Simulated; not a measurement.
An input for Ru-slab alone, frozen as in the stack:

Input:
```yaml
crystal:
  lattice:
    - [5.175721704, 0.0, 0.0]
    - [-2.587860852, 4.482306478, 0.0]
    - [0.0, 0.0, 33.579]
  atoms:
    - { symbol: Ru, position: [0.498222183, 0.501777817, 0.529361643] }
    - { symbol: Ru, position: [0.498222183, 0.996444366, 0.529361643] }
    - { symbol: Ru, position: [0.003555634, 0.501777817, 0.529361643] }
    - { symbol: Ru, position: [0.0, 1.0, 0.537651147] }
    - { symbol: Ru, position: [0.666666667, 0.333333333, 0.597953057] }
    - { symbol: Ru, position: [0.663239415, 0.831619708, 0.598295533] }
    - { symbol: Ru, position: [0.168380292, 0.336760585, 0.598295533] }
    - { symbol: Ru, position: [0.168380292, 0.831619708, 0.598295533] }
    - { symbol: Ru, position: [0.5, 0.5, 0.662000167] }
    - { symbol: Ru, position: [0.5, 1.0, 0.662000167] }
    - { symbol: Ru, position: [0.0, 0.5, 0.662000167] }
    - { symbol: Ru, position: [0.0, 1.0, 0.662793434] }
    - { symbol: Ru, position: [0.666666667, 0.333333333, 0.726714868] }
    - { symbol: Ru, position: [0.666666667, 0.833333333, 0.725674852] }
    - { symbol: Ru, position: [0.166666667, 0.333333333, 0.725674852] }
    - { symbol: Ru, position: [0.166666667, 0.833333333, 0.725674852] }
  symmetry: { detect: true }
basis:
  ecutwfc: 420
  ecutrho_ratio: 4
  xc_grid: 2
kpoints:
  mp_grid: { grid: [7, 7, 1] }
hamiltonian:
  xc: pbe
  dispersion: d3bj
  pseudopotentials: { kind: paw }
scf:
  n_extra_bands: 36
  occupations: { method: fermi_dirac, width: 0.05 }
output:
  forces: true
  eigenvalues: true
efield:
  axis: 3
  dipole_correction: true
```

The numbers are results of PBE+D3(BJ) (plane waves to 420 eV, PAW), not measurements. Spin–orbit coupling is left out; the runs are not spin-polarised. Its k-point mesh 7×7×1, Fermi–Dirac width 0.05 eV. A dipole correction is on.

**Question.** Write the closing report of this run, without the band table and long remarks, to eight decimals at most.

**Answer.** 
```
SCF converged after 8 iterations
Free energy (F): -94056.857110 eV
Harris-Foulkes:  -94056.857109 eV  (|F-HF|=2.97e-7)
Internal energy: -94056.720403 eV  (E = F + TS)
E sigma→0 (E₀):  -94056.788756 eV
Entropy (-TS):   -0.136707 eV (-8.544 meV/atom)
Fermi energy:    2.847024 eV
Dipole field:    D = -0.000468 V/Å  (p = -0.002016 e·Å, saw-weighted, corrected)
Work function:   Φ+ = 5.2169 eV   Φ− = 5.2012 eV
Levels:          The Fermi level and band energies are counted from a zero that moves with the ramp; work functions are not
--- Per-component energies (eV) ---
  E_band       = -6145.432948
  E_kinetic    = 8261.437884
  E_local      = -815605.721297  (includes V_loc(G=0)·N_el)
  E_nonlocal   = 5502.667137
  E_hartree    = 401543.193261
  E_xc         = -3053.635841
  E_vxc        = -3833.881659  (∫ρ·V_xc dr)
  E_paw        = -55378.218492  (= ΣΔE_a)
  E_vpaw       = -3556.386561  (= ΣTr[D̂ρ^β])
  E_aug_tail   = -0.002960  (compensation charges beyond the density's cutoff)
  E_efield     = 0.000000  (sawtooth field / dipole correction)
  E_vefield    = 0.005661  (∫n·V_field dr)
  E_ewald      = 364681.472494
  E_disp       = -7.912589  (pairwise vdW)
  E_smearing   = -0.136707  (= −TS)
  E_closure    = 0.000000  (closes the sum)
  Σ components = -94056.857110   (vs F -94056.857110, Δ=0.00e0)
--- Forces (eV/Å), atoms counted from 1 ---
  atom   1  Ru     0.23355624    -0.13484376     1.05517727
  atom   2  Ru     0.00000000     0.26968751     1.05517727
  atom   3  Ru    -0.23355624    -0.13484376     1.05517727
  atom   4  Ru    0.00000000     0.00000000    -1.14261703
  atom   5  Ru     0.00000000    0.00000000    -0.78956047
  atom   6  Ru    -0.16713311    -0.09649435    -0.68356358
  atom   7  Ru     0.00000000     0.19298869    -0.68356358
  atom   8  Ru     0.16713311    -0.09649435    -0.68356358
  atom   9  Ru     0.14059931    -0.08117505     0.27078972
  atom  10  Ru    0.00000000     0.16235010     0.27078972
  atom  11  Ru    -0.14059931    -0.08117505     0.27078972
  atom  12  Ru    0.00000000    0.00000000     0.08600418
  atom  13  Ru     0.00000000     0.00000000    -0.14554860
  atom  14  Ru    -0.08580984    -0.04954233     0.02150628
  atom  15  Ru     0.00000000     0.09908467     0.02150628
  atom  16  Ru     0.08580984    -0.04954233     0.02150628
  max |Σ_I F_I| component: 7.17e-6 eV/Å
```

Cost: around 50 core-seconds (rough).
